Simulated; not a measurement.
Cell of (ZnSe)6/(CdSe)6 wurtzite (0001) superlattice on ZnSe -1.0% (ZnSe held in this type, which need not be the stable form), relaxed at this level with a, b, angles of the cell held:

```
CELL_PARAMETERS angstrom
      4.00710     0.00000     0.00000
     -2.00355     3.47025     0.00000
      0.00000     0.00000    43.06775
ATOMIC_POSITIONS crystal
  Zn 0.33333 0.66667 0.00064
  Se 0.33333 0.66667 0.05800
  Zn 0.66667 0.33333 0.07817
  Se 0.66667 0.33333 0.13556
  Zn 0.33333 0.66667 0.15574
  Se 0.33333 0.66667 0.21313
  Zn 0.66667 0.33333 0.23332
  Se 0.66667 0.33333 0.29069
  Zn 0.33333 0.66667 0.31088
  Se 0.33333 0.66667 0.36825
  Zn 0.66667 0.33333 0.38827
  Se 0.66667 0.33333 0.44542
  Cd 0.33333 0.66667 0.47318
  Se 0.33333 0.66667 0.53445
  Cd 0.66667 0.33333 0.56230
  Se 0.66667 0.33333 0.62358
  Cd 0.33333 0.66667 0.65144
  Se 0.33333 0.66667 0.71272
  Cd 0.66667 0.33333 0.74058
  Se 0.66667 0.33333 0.80186
  Cd 0.33333 0.66667 0.82971
  Se 0.33333 0.66667 0.89099
  Cd 0.66667 0.33333 0.91889
  Se 0.66667 0.33333 0.98046
```

These are PBE (plane waves to 420 eV, PAW) values and carry that method's errors. Scalar-relativistic, without spin–orbit coupling. Its k-point mesh 9×9×1, Fermi–Dirac width 0.01 eV.

Give the plane-averaged electrostatic potential energy of an electron along the normal (the smooth PAW potential), about its mean over the cell.

(z (Å), V (eV)): (0.000, -5.11); (0.748, 2.00); (1.495, 4.05); (2.243, -0.75); (2.841, -4.81); (3.589, -2.90); (4.337, 4.09); (5.084, 2.20); (5.832, -1.83); (6.580, -5.57); (7.327, 1.14); (8.075, 4.61); (8.673, 0.50); (9.421, -3.79); (10.169, -3.57); (10.916, 3.66); (11.664, 3.32); (12.412, -1.03); (13.160, -5.67); (13.758, -1.25); (14.505, 4.83); (15.253, 1.30); (16.001, -2.78); (16.749, -4.21); (17.496, 3.11); (18.244, 4.44); (18.842, 0.74); (19.590, -2.46); (20.338, -2.72); (21.085, 1.36); (21.833, 5.12); (22.581, 0.95); (23.328, -1.87); (24.076, -2.94); (24.674, -0.69); (25.422, 4.72); (26.170, 2.22); (26.917, -0.61); (27.665, -3.56); (28.413, -1.42); (29.160, 4.24); (29.759, 4.13); (30.506, 0.04); (31.254, -3.55); (32.002, -2.67); (32.749, 2.39); (33.497, 4.54); (34.245, 0.21); (34.843, -2.16); (35.591, -3.24); (36.338, 0.11); (37.086, 4.71); (37.834, 1.00); (38.582, -1.60); (39.329, -3.50); (40.077, -0.81); (40.675, 3.82); (41.423, 2.45); (42.171, -1.70); (42.918, -5.97)
